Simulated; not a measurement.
Base system: CdSiP2 in the chalcopyrite structure (space group I-42d, No. 122; a = 5.6441 Å, c = 10.5000 Å).

Structures relaxed with PBEsol, scalar-relativistic without spin-orbit coupling.

Base:

Simulated powder pattern, Mo Kα, λ = 0.71073 Å (kinematic, ideal powder, no thermal factors, no anomalous dispersion; the 10 strongest lines at most, above 2 %, up to 2θ = 40°):

| 2θ (°) | I/Imax (%) | hkl |
|---|---|---|
| 8.20 | 30 | (101) |
| 12.84 | 100 | (112) |
| 13.72 | 16 | (103) |
| 16.65 | 21 | (211) |
| 20.52 | 22 | (220) |
| 21.31 | 42 | (204) |
| 24.28 | 33 | (312) |
| 25.62 | 15 | (116) |
| 33.04 | 13 | (316) |
| 36.41 | 13 | (424) |

The change: cell and atoms relaxed at a pressure of 30 GPa.

**Question.** Predict the new powder pattern.

**Answer.** 
Simulated powder pattern, Mo Kα, λ = 0.71073 Å (kinematic, ideal powder, no thermal factors, no anomalous dispersion; the 10 strongest lines at most, above 2 %, up to 2θ = 40°):

```
2θ (°)  I/Imax (%)    hkl
------  ----------  -----
10.10           56  (101)
12.48           37  (200)
16.08           51  (211)
17.69           91  (220)
18.23          100  (112)
25.11           32  (400)
25.50           74  (312)
31.21           20  (332)
34.62           24  (204)
36.10           24  (512)
```

The indices refer to the base's conventional cell; one index is shown for lines that coincide.

A case with no gap was solved on a k-mesh chosen for an insulator, which is coarse for it. From pressure 30 GPa on, the axis ratios lie over 15 % from the base's, so the cell there is far from its starting form. Load acts through the strain it causes; cell and atoms are relaxed under it. Whether these cells are dynamically stable was not tested. No other phases were tried under pressure. All final runs are without spin polarisation.
